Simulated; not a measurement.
# Several settings converged on ZnTe (F-43m, 2 atoms in the cell)

```xyz
2
Lattice="0.0000 3.0408 3.0408 3.0408 0.0000 3.0408 3.0408 3.0408 0.0000" Properties=species:S:1:pos:R:3 pbc="T T T"
Zn     0.0000     0.0000     0.0000
Te     1.5204     1.5204     1.5204
```

Base method: PBE (plane waves, PAW).

Base settings: basis.ecutwfc = 420 eV; kpoints.mp_grid.grid = 7 7 7; hamiltonian.xc = pbe; hamiltonian.pseudopotentials = {kind: paw} (the program's default PAW files); scf.occupations.method = fermi_dirac; scf.occupations.width = 0.05 eV.

The count of work is k-points × plane waves × bands × iterations; it is no time. Core times come from one kind of shared machine, to one figure; runs under 30 s give none.

**Zone-centre phonons against the cutoff**

In this ladder: scf.occupations.method = fixed; scf.occupations.width = default; phonons.method = dfpt; phonons.dielectric = true; phonons.rigid_motions = translations.

The mesh stays at the base's, so the ladder's end is converged at best in this setting alone.

Frequencies are those of the unrelaxed cell, without the LO-TO term of polar crystals.

Only quantities that move along the ladder and can be compared are tabulated.

ε∞ and Born charges come from denser meshes that the program picks itself.

| basis.ecutwfc | highest zone-centre frequency (cm⁻¹) | largest Born charge (mean of the diagonal) (e) | mean ε∞ |
|---|---|---|---|
| 210 eV | 190.9 | 2.061 | 8.771 |
| 250 eV | 171.8 | 2.020 | 8.853 |
| 295 eV | 181.5 | 2.001 | 8.875 |
| 355 eV | 182.8 | 1.995 | 8.878 |
| 420 eV | 182.5 | 1.994 | 8.877 |
| 505 eV | 182.6 | 1.994 | 8.876 |
| 630 eV | 182.6 | 1.994 | 8.876 |

Coarsest basis.ecutwfc that holds the largest Born charge (mean of the diagonal) within 0.02 e of the last step, with all finer ones: 295 eV; the step before is off by 0.026 e.

Coarsest basis.ecutwfc that holds the mean ε∞ within 0.01 of the last step, with all finer ones: 295 eV; the step before is off by 0.023.

Coarsest basis.ecutwfc that holds the highest zone-centre frequency within 2 cm⁻¹ of the last step, with all finer ones: 295 eV; the step before is off by 11 cm⁻¹.

**The force threshold of a relaxation**

On ZnTe (R3m, 2 atoms in the cell): one atom moved by 0.15 angstrom.

In this ladder: relax = atoms.

The mesh stays at the base's, so the ladder's end is converged at best in this setting alone.

Only quantities that move along the ladder and can be compared are tabulated.

| relax.f_tol | free energy less the last step's (meV/atom) | largest force left (eV/Å) | relaxation steps |
|---|---|---|---|
| 0.2 eV/Å | 0.45 | 0.1001 | 2 |
| 0.1 eV/Å | 0.45 | 0.1001 | 3 |
| 0.05 eV/Å | 0.00 | 0.0010 | 3 |
| 0.03 eV/Å | 0.00 | 0.0010 | 3 |
| 0.02 eV/Å | 0.00 | 0.0010 | 3 |
| 0.01 eV/Å | 0.00 | 0.0010 | 4 |
| 0.005 eV/Å | 0.00 | 0.0010 | 4 |
| 0.002 eV/Å | 0.00 | 0.0010 | 4 |
| 0.001 eV/Å | 0.00 | 0.0011 | 4 |

Coarsest relax.f_tol that holds the free energy within 0.1 meV/atom of the last step, with all finer ones: 0.05 eV/Å; the step before is off by 0.45 meV/atom.

Coarsest relax.f_tol that holds the largest force left within 0.01 eV/Å of the last step, with all finer ones: 0.05 eV/Å; the step before is off by 0.099 eV/Å.

Two neighbours can agree and both be off: 0.2 eV/Å and 0.1 eV/Å differ by 0.00 meV/atom in the free energy, yet lie about 0.45 meV/atom from the last step.

**The size of the supercell around a displaced atom**

On ZnTe (F-43m, 4 atoms in the cell), and larger cells.

Steps: 2 x 1 x 1 supercell, one Zn atom moved by 0.02 angstrom along z; 2 x 2 x 1 supercell, one Zn atom moved by 0.02 angstrom along z; and so on, with the mesh thinned in proportion.

Only quantities that move along the ladder and can be compared are tabulated.

| atoms | largest change of a force by the displacement (eV/Å) | count of work / last | core time / last (rough) |
|---|---|---|---|
| 4 | 0.1109 | 0.34 | 0.4 |
| 8 | 0.1241 | 0.52 | 0.4 |
| 16 | 0.1132 | 1.0 | 1 |

Smallest size that holds the largest change of a force by the displacement within 0.005 eV/Å: not settled: the last two steps still differ by 0.011 eV/Å, over half the tolerance, so the ladder does not show it.

On the base run: the starting cell has typed, rounded lattice constants, without a prior relaxation at this level. Its lattice was rescaled by up to half a per cent.

Left out of this page: 1 run of the series outside the window shown, repeating another row's setting, or not comparable.

Keys are those of the program.
